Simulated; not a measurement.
Start from ZrSi$_{2}$ (space group Cmcm, No. 63; a = 3.7044 Å, b = 14.7922 Å, c = 3.6789 Å). Axes: x, y, z lie along a, b, c of the conventional cell.

Computed with PBE, no SOC.

Base values:

The pressure is 0.0 GPa and the shortest interatomic distance is 242.0 pm.

Now apply this change: the symmetric strain tensor [-0.0058 0.0080 -0.0131; 0.0080 -0.0109 0.0048; -0.0131 0.0048 0.0173]; the atoms relax in the strained cell.

Q: How does this affect the energy relative to the base, largest internal atomic displacement, pressure and shortest interatomic distance?

A: The energy grows by 10 meV/atom; the largest internal atomic displacement comes out as 0.012 Å; the pressure (mean of the normal stresses, compression positive) goes from zero to -0.2 GPa; the shortest interatomic distance goes up by 0.65 pm to 242.7 pm.

Without a gap, meshes like the base's 13×13×13 leave anisotropic stresses uncertain by several tenths of a GPa, and small strain energies with them. No phonon test of stability was made. The final runs are not spin-polarised.
